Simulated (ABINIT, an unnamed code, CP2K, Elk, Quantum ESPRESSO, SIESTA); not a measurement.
One structure in several programs: MoS₂ (P1, 6 atoms in the cell)

Self-consistent single point, at a second geometry (lattice scaled by 0.98). First geometry:

```xyz
6
Lattice="3.1854 0.0000 0.0000 -1.5927 2.7587 0.0000 0.0000 0.0000 13.1784" Properties=species:S:1:pos:R:3 pbc="T T T"
Mo     0.0065     0.0067     3.3041
Mo     0.0118    -0.0043     9.8546
S     -0.0260     1.8369     4.8393
S      1.5658     0.9419     8.3637
S      1.5973     0.8980    11.4191
S      0.0300     1.8381     1.7544
```

Shared settings, as the unnamed code writes them: kpoints.mp_grid.grid = 6 6 2; scf.occupations.method = fixed. Potentials and cutoffs stand in the table.

| code | model | ΔF from the first geometry (meV/atom) | pressure (GPa) | largest force (eV/Å) | gap on the mesh (eV) | cutoff |
|---|---|---|---|---|---|---|
| Elk | PBEsol, all-electron FP-LAPW, Elk's shipped species files, default APW+lo basis | 31.8 | – | – | 0.964 | rgkmax 7 |
| ABINIT | PBEsol, PAW (JTH v2.0 PBE PAW, files made for PBE) | 23.9 | 8.30 | 2.290 | 0.989 | 42 Ry |
| CP2K | PBEsol, GPW, DZVP-MOLOPT-SR-GTH basis, GTH-PBE potentials (GTH_POTENTIALS) | 28.0 | 9.13 | 2.540 | 0.974 | grid 500 Ry |
| SIESTA | GGA PBEsol, numerical atomic orbitals TZP, PseudoDojo PBEsol standard norm-conserving potentials (rewritten from UPF to PSML) | 20.5 | 8.15 | 2.494 | 0.980 | grid 300 Ry |
| unnamed code | PBEsol, PAW files made with PBE | 21.7 | 8.01 | 2.259 | 0.975 | default |
| Quantum ESPRESSO | PBEsol, PseudoDojo standard norm-conserving (PBESOL) pseudopotentials | 22.1 | 8.10 | 2.268 | 0.979 | 80 Ry |

Size of the force on each atom (eV/Å): Sizes of forces hide their directions.

```
code                Mo1    Mo2     S3     S4     S5     S6
----------------  -----  -----  -----  -----  -----  -----
ABINIT            0.339  1.482  1.361  2.290  0.878  1.076
CP2K              0.352  1.524  1.577  2.540  1.087  1.279
SIESTA            0.352  1.540  1.524  2.494  1.032  1.229
unnamed           0.341  1.476  1.333  2.259  0.855  1.047
Quantum ESPRESSO  0.342  1.478  1.341  2.268  0.862  1.055
```

A dash marks a value that a program does not give, or that is left out as unsure.

Gaps are read on the mesh.

The spread over the programs that give each value: ΔF from the first geometry within 11.3 meV/atom; pressure within 1.12 GPa; largest force within 0.281 eV/Å; gap on the mesh within 0.025 eV.

CP2K and SIESTA use small atom-centred bases, whose incompleteness enters pressures, forces and empty levels differently from a plane-wave cutoff. Elk treats all electrons, but the usual bases taken here (sphere radii, linearisation, local orbitals, empty states) were not tested for convergence, so the values are no reference for the others. The unnamed code's pressure is given at a fixed set of plane waves, as the other plane-wave codes print theirs; with its correction for the finite basis it is 8.04 GPa. In the pressure, CP2K (by 1.03) lies more than 1 GPa from the median of the plane-wave programs. In the force vectors, CP2K (by 0.276) and SIESTA (by 0.228) lie more than 0.08 eV/Å from the median of the plane-wave programs.

The starting cell comes from a database of computed structures (which also holds hypothetical and non-ambient phases and stackings), without a prior relaxation at this level. Its atoms were displaced at random from the sites of space group no. 194. For this run, on top of that: lattice scaled by 0.98.

Keys are those of the unnamed code.
